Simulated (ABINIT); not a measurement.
A self-consistent single point of Cs3Sb (Imm2, 4 atoms in the cell) with ABINIT.

Method: LDA (PW92), norm-conserving pseudopotentials (PseudoDojo nc-sr-04 LDA standard) (plane waves; ABINIT 10.0.3).

The change in words: 1 x 1 x 1 supercell, one Cs atom moved by 0.02 angstrom along z. Reference geometry:
```
Cs3Sb
1.0
    0.00000     4.59967     4.59967
    4.59967     0.00000     4.59967
    4.59967     4.59967     0.00000
Cs Sb
3 1
Cartesian
  6.89950   6.89950   6.89950
  2.29983   2.29983   2.29983
  4.59967   4.59967   4.59967
  0.00000   0.00000   0.00000
```

Reference input (self-consistent single point, DFT, LDA (PW92), plane waves, norm-conserving pseudopotentials (PseudoDojo nc-sr-04 LDA standard)): pseudos = [Cs.upf, Sb.upf]; ecut = 1143 eV; ixc = 7; occopt = 3; tsmear = 0.02 eV; ngkpt = 2 2 2; nshiftk = 1; shiftk = 0 0 0; potentials = PseudoDojo nc-sr-04 LDA standard; nband = 28; kptopt = 1; nstep = 60. This run's input differs from it in these lines:

```diff
@@ -13,3 +13,3 @@
 xcart
-         6.8994990000    6.8994990000    6.8994990000
+         6.8994990000    6.8994990000    6.9194983478
          2.2998330000    2.2998330000    2.2998330000
```

Log, with long lists cut:

```
--- !BeginCycle
solver: {iscf: 7, nstep: 60, nline: 4, wfoptalg: 0, }
tolerances: {tolvrs: 1.00E-10, }
...

     iter   Etot(hartree)      deltaE(h)  residm     vres2
 ETOT  1  -159.72268044885    -1.597E+02 8.442E-01 2.332E+02
 ETOT  2  -161.00264872259    -1.280E+00 1.652E-02 1.585E+03
 ETOT  3  -161.02004762515    -1.740E-02 5.219E-03 1.239E+03
 ETOT  4  -161.07030645862    -5.026E-02 1.748E-03 1.200E+02
 ETOT  5  -161.07591467154    -5.608E-03 2.415E-04 1.375E+01
   [... 9 lines left out ...]
 ETOT 15  -161.07650038340     1.620E-12 5.844E-08 6.946E-10
 ETOT 16  -161.07650038340    -5.400E-13 5.346E-08 1.286E-10
 ETOT 17  -161.07650038341    -5.002E-12 4.933E-08 3.686E-10
 ETOT 18  -161.07650038340     2.871E-12 5.409E-08 1.112E-11
 At SCF step   18       vres2   =  1.11E-11 < tolvrs=  1.00E-10 =>converged.

 Cartesian components of stress tensor (hartree/bohr^3)
  sigma(1 1)=  4.43328616E-05  sigma(3 2)=  0.00000000E+00
  sigma(2 2)=  4.43328616E-05  sigma(3 1)=  0.00000000E+00
  sigma(3 3)=  4.43511773E-05  sigma(2 1)=  2.76077629E-07

 ----iterations are completed or convergence reached----

 reduced coordinates (array xred) for    4 atoms
       0.752174003287      0.752174003287      0.747825996713
       0.250000001091      0.250000001091      0.249999998909
       0.500000002183      0.500000002183      0.499999997817
       0.000000000000      0.000000000000      0.000000000000
 cartesian forces (eV/Angstrom) at end:
    1     -0.00000000000000     0.00000000000000    -0.01994713013258
   [... lines left out ...]
 Fermi (or HOMO) energy (eV) =   4.38680   Average Vxc (eV)=  -8.39763
   [... lines left out ...]
total_energy        : -1.61076500383402E+02
total_energy_eV     : -4.38311448275820E+03
band_energy         : -1.56719520869058E+01
...

-Cartesian components of stress tensor (GPa)         [Pressure= -1.3045E+00 GPa]
- sigma(1 1)=  1.30431760E+00  sigma(3 2)=  0.00000000E+00
- sigma(2 2)=  1.30431760E+00  sigma(3 1)=  0.00000000E+00
- sigma(3 3)=  1.30485647E+00  sigma(2 1)=  8.12248290E-03

 Calculation completed.
```

The run converged in 18 iterations. Against the reference run the free energy stays essentially unchanged (within 1 meV/atom), the pressure stays at -1.30 GPa, the largest force goes from 0.000 to 0.020 eV/Å and the gap on the mesh moves little (0.430 to 0.429 eV).

The starting cell comes from a database of computed structures (which also holds hypothetical and non-ambient phases and stackings), without a prior relaxation at this level. Its lattice was rescaled by up to half a per cent. For this run, on top of that: 1 x 1 x 1 supercell, one Cs atom moved by 0.02 angstrom along z. Spin-orbit coupling is off.

Cost on one core of a shared machine: roughly 2 min.
